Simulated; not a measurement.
GeSe in the GeS type structure (space group Pnma, No. 62; layered, stacked along the Cartesian x axis)

GeSe is modelled in the orthorhombic space group Pnma (No. 62), Pearson symbol oP8. Conventional cell: a = 10.9614 Å, b = 3.8757 Å, c = 4.4321 Å, α = 90.00°, β = 90.00°, γ = 90.00°. Ge on 4c sees 3 Se at 2.584–2.601 Å (trigonal pyramidal). Se on 4c sees 3 Ge at 2.584–2.601 Å (trigonal pyramidal). (Neighbours: up to the widest gap in distance over summed covalent radii, below 1.35, at either atom.)

Level of theory: PBE-D3(BJ)/PAW, no spin-orbit coupling. Γ-centred 3×9×8 mesh, Fermi–Dirac width 0.05 eV.

```json
{
  "volume_per_atom": "23.54 Å³",
  "density": "5.35 g/cm³",
  "band_gap": "0.73 eV, indirect, Γ–Z (67 % along) → Γ–Z (17 % along, nearly level with Γ)",
  "electron_mass": "0.081 mₑ along a, 1.2 mₑ along b, 1.5 mₑ along c",
  "total_energy": "-4882.613 eV/atom (σ→0; compares only within this code and set-up)"
}
```

Effective masses come from finite differences of ±0.01 Å⁻¹. No phonon test of stability was made. The program warned that a D3 coordination switch lies within reach, so dispersion energies are less smooth here.
